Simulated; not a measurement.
Reference: Mg₂Si (Fm-3m), r2SCAN with spin-orbit coupling, rigid bands (plane waves, PAW); axes and stresses refer to this cell.

```
CELL_PARAMETERS angstrom
      0.00000     3.16898     3.16898
      3.16898     0.00000     3.16898
      3.16898     3.16898     0.00000
ATOMIC_POSITIONS crystal
  Mg 0.25000 0.25000 0.25000
  Mg 0.75000 0.75000 0.75000
  Si 0.00000 0.00000 0.00000
```

The electron conductivity mass is 0.29 mₑ. The band gap comes out as 0.44 eV and the Seebeck coefficient, n-type 1e19 cm⁻³ comes out as -239 μV/K.

Task: Change: uniaxial stress along [110] of -1 GPa (compression positive). What happens to electron conductivity mass, band gap, Seebeck coefficient, n-type 1e19 cm⁻³?

Result: electron conductivity mass moves little, to 0.28 mₑ; band gap drops to 0.40 eV; Seebeck coefficient, n-type 1e19 cm⁻³ moves little, to -237 μV/K.

Task: Change: uniaxial stress along [110] of -2 GPa (compression positive). What happens to electron conductivity mass, band gap, Seebeck coefficient, n-type 1e19 cm⁻³?

Result: electron conductivity mass drops to 0.27 mₑ; band gap decreases to 0.33 eV; Seebeck coefficient, n-type 1e19 cm⁻³ falls in size to -204 μV/K.

Masses are for dilute carriers at 300 K, harmonic means over directions unless an axis is named. Seebeck coefficients are for the stated density at 300 K, with one relaxation time for all states and whether or not that doping can be reached. Stresses and pressures are the targets of the relaxation.  The structure type is held under load, also where the real crystal would transform.
